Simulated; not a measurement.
**metastable zinc-blende InN: the defect Ge on the In site (Ge_In)**

All values below come from PBE, PAW (plane waves to 420 eV). Details: 64-site cell; 2×2×2 shifted k-points; start: the In site; no spin–orbit coupling; not converged in cell size.

Neighbours after relaxation, in Å: of the Ge atom: N 1.94, N 1.94, N 1.94, N 1.94.

```json
[
 {"charge": "0†", "moment (μB)": "0.0", "largest move off a lattice site (Å)": "0.24"}
]
```

† Not settled in this cell, so no level is given: charge 0: a level filled in part. PBE closes the gap of InN, and Ge on the In site is a donor, so its extra electron goes into the host's conduction band. The zero moment is that of a spread-out electron in a gapless host, not of a localised defect level.

Starting moments that weren't kept: charge 0 began with 1 μB and ended with 0.0.
